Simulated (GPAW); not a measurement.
## Input and output of a self-consistent single point for HgI (I4/mmm, 4 atoms in the cell) (GPAW)

Method: LDA (Perdew-Wang 92), GPAW PAW datasets LDA (gpaw-data 1.0.1) (plane waves; GPAW).

The input file:

```python
from ase import Atoms
from ase.units import GPa
from gpaw import GPAW, PW, FermiDirac

atoms = Atoms(['Hg', 'Hg', 'I', 'I'],
              cell=[[-2.535220, 2.535220, 5.885840],
                    [2.535220, -2.535220, 5.885840],
                    [2.535220, 2.535220, -5.885840]],
              positions=[[-0.000000, 0.000000, 10.458431],
                         [-0.000000, 0.000000, 1.313249],
                         [0.000000, -0.000000, 7.703623],
                         [-0.000000, 0.000000, 4.068057]],
              pbc=True)

calc = GPAW(mode=PW(550),
            xc='LDA',
            kpts=(5, 5, 5),
            occupations=FermiDirac(0.02),
            nbands=-6,
            convergence={'density': 1e-05, 'bands': -4},
            symmetry={'symmorphic': False, 'tolerance': 0.0005},
            maxiter=120,
            txt='-')

atoms.calc = calc

energy = atoms.get_potential_energy()
print('Energy (eV):', round(energy, 6))
forces = atoms.get_forces()
print('Forces (eV/Ang):')
print(forces.round(5))
stress = atoms.get_stress()
print('Stress (GPa, Voigt):', (stress / GPa).round(4))
```

The program printed (abridged):

```
Input parameters:
  convergence: {bands: -4,
                density: 1e-05}
  kpts: [5 5 5]
  maxiter: 120
  mode: {ecut: 550.0,
         name: pw}
  nbands: -6
  occupations: {fixmagmom: False,
                name: fermi-dirac,
                width: 0.02}
  symmetry: {symmorphic: False,
             tolerance: 0.0005}

species:
  Hg:
    name: Mercury
    Z: 80.0
    valence: 18
    core: 62
    charge: 0.0
    file: Hg.LDA.gz

    # Using partial waves for Hg as LCAO basis

  I:
    name: Iodine
    Z: 53.0
    valence: 7
    core: 46
    charge: 0.0
    file: I.LDA.gz

    # Using partial waves for I as LCAO basis

Reference energy: -1452496.892616  # eV

Spin-paired calculation

Convergence criteria:
 Maximum [total energy] change in last 3 cyles: 0.0005 eV / valence electron
 Maximum integral of absolute [dens]ity change: 1e-05 electrons / valence electron
 Maximum integral of absolute [eigenst]ate change: 4e-08 eV^2 / valence electron
 Maximum number of scf [iter]ations: 120

Symmetries present (total): 16
Symmetries with fractional translations: 0
125 k-points: 5 x 5 x 5 Monkhorst-Pack grid
18 k-points in the irreducible part of the Brillouin zone
       k-points in crystal coordinates                weights
   0:     0.00000000    0.00000000    0.00000000          1/125
   1:     0.20000000   -0.20000000    0.00000000          4/125
   2:     0.20000000   -0.20000000    0.20000000          4/125
   [... 7 lines left out ...]
          ...
  17:     0.40000000    0.40000000    0.40000000          8/125

Wave functions: Plane wave expansion
  Cutoff energy: 550.000 eV
  Number of coefficients (min, max): 4399, 4454
  Pulay-stress correction: 0.000000 eV/Ang^3 (de/decut=0.000000)

Occupation numbers: Fermi-Dirac:
  width: 0.0200  # eV

Eigensolver

Densities:
  Coarse grid: 40*40*40 grid
  Fine grid: 80*80*80 grid
  Total Charge: 0.000000

Density mixing:
  Method: separate
  Backend: pulay
  Linear mixing parameter: 0.05
  old densities: 5
  Damping of long wavelength oscillations: 50

Hamiltonian:
  XC and Coulomb potentials evaluated on a 80*80*80 grid
  External potential:
    NoExternalPotential

Number of atoms: 4
Number of atomic orbitals: 32
Number of bands in calculation: 31
Number of valence electrons: 50
Bands to converge: 27

Density initialized from atomic densities
  31 bands from LCAO basis set

Atomic positions and initial magnetic moments

Positions:
   0 Hg    -0.000000    0.000000   10.458431    ( 0.0000,  0.0000,  0.0000)
   1 Hg    -0.000000    0.000000    1.313249    ( 0.0000,  0.0000,  0.0000)
   2 I      0.000000   -0.000000    7.703623    ( 0.0000,  0.0000,  0.0000)
   3 I     -0.000000    0.000000    4.068057    ( 0.0000,  0.0000,  0.0000)

Unit cell:
           periodic     x           y           z      points  spacing
  1. axis:    yes   -2.535220    2.535220    5.885840    40     0.1164
  2. axis:    yes    2.535220   -2.535220    5.885840    40     0.1164
  3. axis:    yes    2.535220    2.535220   -5.885840    40     0.0896

  Lengths:   6.891864   6.891864   6.891864
  Angles:  136.832982 136.832982  62.695127

Effective grid spacing dv^(1/3) = 0.1332

     iter     time        total  log10-change:
                         energy   eigst   dens
iter:   1 --:--:--    -8.544722   -0.17
iter:   2 --:--:--    -8.466600   -1.07  -1.43
iter:   3 --:--:--    -8.210727   -1.21  -1.46
iter:   4 --:--:--    -8.252797   -1.99  -1.75
iter:   5 --:--:--    -8.203650   -2.04  -1.83
iter:   6 --:--:--    -8.207430   -2.94  -2.48
iter:   7 --:--:--    -8.206213c  -3.79  -2.47
iter:   8 --:--:--    -8.201106c  -3.48  -2.45
iter:   9 --:--:--    -8.201326c  -3.97  -2.83
iter:  10 --:--:--    -8.201384c  -4.79  -3.09
iter:  11 --:--:--    -8.201798c  -4.63  -3.07
iter:  12 --:--:--    -8.201864c  -5.28  -3.37
   [... 5 lines left out ...]
iter:  18 --:--:--    -8.201934c  -6.79  -3.46
iter:  19 --:--:--    -8.201912c  -6.33  -3.49
iter:  20 --:--:--    -8.201928c  -6.41  -3.65
iter:  21 --:--:--    -8.201929c  -6.61  -3.89
iter:  22 --:--:--    -8.201929c  -6.43  -3.97
iter:  23 --:--:--    -8.201929c  -7.41c -4.13
iter:  24 --:--:--    -8.201926c  -7.34  -4.21
iter:  25 --:--:--    -8.201926c  -8.05c -4.33
iter:  26 --:--:--    -8.201926c  -7.70c -4.39
iter:  27 --:--:--    -8.201925c  -7.62c -4.53
iter:  28 --:--:--    -8.201925c  -9.31c -4.67
iter:  29 --:--:--    -8.201925c  -7.94c -4.72
iter:  30 --:--:--    -8.201925c  -9.34c -4.90
iter:  31 --:--:--    -8.201925c  -8.76c -4.96
iter:  32 --:--:--    -8.201925c  -9.61c -5.41c

Converged after 32 iterations.

Dipole moment: (0.000000, 0.000000, 0.000000) |e|*Ang

Energy contributions relative to reference atoms: (reference = -1452496.892616)

Kinetic:        +40.321109
Potential:      -32.816784
External:        +0.000000
XC:             -11.242775
Entropy (-ST):   -0.000000
Local:           -4.463475
SIC:             +0.000000
--------------------------
Free energy:     -8.201925
Extrapolated:    -8.201925

Showing only first 2 kpts
 Kpt  Band  Eigenvalues  Occupancy
  0    23      1.28872    2.00000
  0    24      1.28872    2.00000
  0    25      5.09921    0.00000
  0    26      6.73374    0.00000

  1    23      1.60825    2.00000
  1    24      1.61548    2.00000
  1    25      5.15198    0.00000
  1    26      5.64443    0.00000

Fermi level: 2.95822

Gap: 1.844 eV
Transition (v -> c):
  (s=0, k=2, n=24, [0.20, -0.20, 0.20]) -> (s=0, k=12, n=25, [0.40, 0.20, -0.20])
Direct/indirect transitions are different
Direct gap: 2.044 eV
Transition at: (s=0, k=12, n=24, [0.40, 0.20, -0.20])
Energy (eV): -8.201925

Forces in eV/Ang:
  0 Hg   -0.00000    0.00000   -0.02046
  1 Hg    0.00000    0.00000    0.02046
  2 I     0.00000    0.00000    0.10513
  3 I     0.00000    0.00000   -0.10513

Stress tensor:
     0.013187    -0.000000    -0.000000
    -0.000000     0.013187    -0.000000
    -0.000000    -0.000000     0.020806
Stress (GPa, Voigt): [ 2.1127  2.1127  3.3334 -0.     -0.     -0.    ]
```

The run converged in 32 iterations. GPAW prints stress with tension positive.

The starting cell comes from a database of computed structures (which also holds hypothetical and non-ambient phases and stackings), without a prior relaxation at this level. Spin-orbit coupling is off. Another mesh or the band path of this cell gives a smaller gap, so this value is not converged in the mesh.

Cost on one core of a shared machine: roughly 80 s.
